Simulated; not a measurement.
# A computed series for MoP: response to strain

The reference is MoP (space group P-6m2, No. 187; a = 3.208 Å, c = 3.173 Å; relaxed with 0.1 eV smearing).

Strains are applied to the cell and any free atomic positions relax.

All numbers come from Kohn–Sham DFT with the PBEsol functional, run with PAW and 420 eV plane waves, spin-orbit coupling left out.

Notes on the quantities. energy relative to the base: free energy F.

```csv
isotropic strain (%),energy relative to the base (meV/atom)
-2.19,49.6
0,0.0
1,?
1.02,9.6
3.43,100.5
5.96,279.2
```

Q: Fit ΔE = Aε² + Bε³ (ε in %) to the rows shown and predict the withheld row.

A: Least squares on the printed values gives A = 9.60 and B = -0.29 meV/atom (largest residual 0.6 meV/atom); this predicts 9.3 meV/atom, and the run gives 9.3 meV/atom, in agreement.

Stability against distortions was not tested. The final runs are not spin-polarised. An odd electron count without spin: MoP.
